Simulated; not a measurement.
Step 1 of the relaxation of Ru vacancy + Sc on the Ru site in hcp Ru, charge 0: positions (Å) and forces (eV/Å). The numbers are results of PBE, PAW (plane waves to 420 eV), not measurements. 4×4×4 shifted k-points, no spin polarisation. The relaxation began from host sites. No random moves were made, so the site's symmetry is held.

```
47
Lattice="8.1642 0.0000 0.0000 0.0000 9.4272 0.0000 0.0000 0.0000 8.5861" Properties=species:S:1:pos:R:3:forces:R:3 pbc="T T T"
Sc     0.0000     3.1429     3.2198    0.0000   -0.6526   -0.9462
Ru     1.3607     0.7861     3.2198    0.0326   -0.5286    0.0740
Ru     1.3607     3.9275     1.0733    0.1847    0.1794   -0.8469
Ru     0.0000     1.5707     5.3663    0.0000   -0.2850    0.9931
Ru     0.0000     3.1429     7.5128    0.0000   -0.4617   -0.1806
Ru     1.3607     0.7861     7.5128   -0.4330    0.2232    0.0782
Ru     1.3607     3.9275     5.3663    0.0877    0.1271    0.7635
Ru     0.0000     6.2843     1.0733    0.0000   -0.2665   -0.0127
Ru     0.0000     7.8565     3.2198    0.0000    0.2275    0.0302
Ru     1.3607     5.4997     3.2198    0.1734    0.7241    0.0497
Ru     1.3607     8.6411     1.0733   -0.0859    0.0665   -0.0580
Ru     0.0000     6.2843     5.3663    0.0000   -0.2516    0.0232
Ru     0.0000     7.8565     7.5128    0.0000    0.2778   -0.0198
Ru     1.3607     5.4997     7.5128   -0.0875    0.1055   -0.0025
Ru     1.3607     8.6411     5.3663    0.0401    0.0960    0.0228
Ru     2.7214     1.5707     1.0733    0.2017    0.0163   -0.0425
Ru     2.7214     3.1429     3.2198    0.8472   -0.1359    0.0135
Ru     4.0821     0.7861     3.2198    0.0000   -0.1542    0.0304
Ru     4.0821     3.9275     1.0733    0.0000    0.0257   -0.0100
Ru     2.7214     1.5707     5.3663   -0.2212    0.0387   -0.1354
Ru     2.7214     3.1429     7.5128   -0.1758   -0.1766    0.1306
Ru     4.0821     0.7861     7.5128    0.0000    0.0130   -0.0262
Ru     4.0821     3.9275     5.3663    0.0000   -0.0680    0.0365
Ru     2.7214     6.2843     1.0733   -0.3255    0.0626    0.0028
Ru     2.7214     7.8565     3.2198   -0.1453   -0.0520   -0.0683
Ru     4.0821     5.4997     3.2198    0.0000    0.0474    0.0958
Ru     4.0821     8.6411     1.0733    0.0000    0.0702   -0.0531
Ru     2.7214     6.2843     5.3663    0.0221    0.0217    0.0358
Ru     2.7214     7.8565     7.5128    0.0596   -0.0677    0.0161
Ru     4.0821     5.4997     7.5128    0.0000   -0.0009   -0.0922
Ru     4.0821     8.6411     5.3663    0.0000    0.0787    0.0650
Ru     5.4428     1.5707     1.0733   -0.2017    0.0163   -0.0425
Ru     5.4428     3.1429     3.2198   -0.8472   -0.1359    0.0135
Ru     6.8035     0.7861     3.2198   -0.0326   -0.5286    0.0740
Ru     6.8035     3.9275     1.0733   -0.1847    0.1794   -0.8469
Ru     5.4428     1.5707     5.3663    0.2212    0.0387   -0.1354
Ru     5.4428     3.1429     7.5128    0.1758   -0.1766    0.1306
Ru     6.8035     0.7861     7.5128    0.4330    0.2232    0.0782
Ru     6.8035     3.9275     5.3663   -0.0877    0.1271    0.7635
Ru     5.4428     6.2843     1.0733    0.3255    0.0626    0.0028
Ru     5.4428     7.8565     3.2198    0.1453   -0.0520   -0.0683
Ru     6.8035     5.4997     3.2198   -0.1734    0.7241    0.0497
Ru     6.8035     8.6411     1.0733    0.0859    0.0665   -0.0580
Ru     5.4428     6.2843     5.3663   -0.0221    0.0217    0.0358
Ru     5.4428     7.8565     7.5128   -0.0596   -0.0677    0.0161
Ru     6.8035     5.4997     7.5128    0.0875    0.1055   -0.0025
Ru     6.8035     8.6411     5.3663   -0.0401    0.0960    0.0228
```

The cell's energy here lies 0.41 eV above the relaxed end, reached after 7 steps.
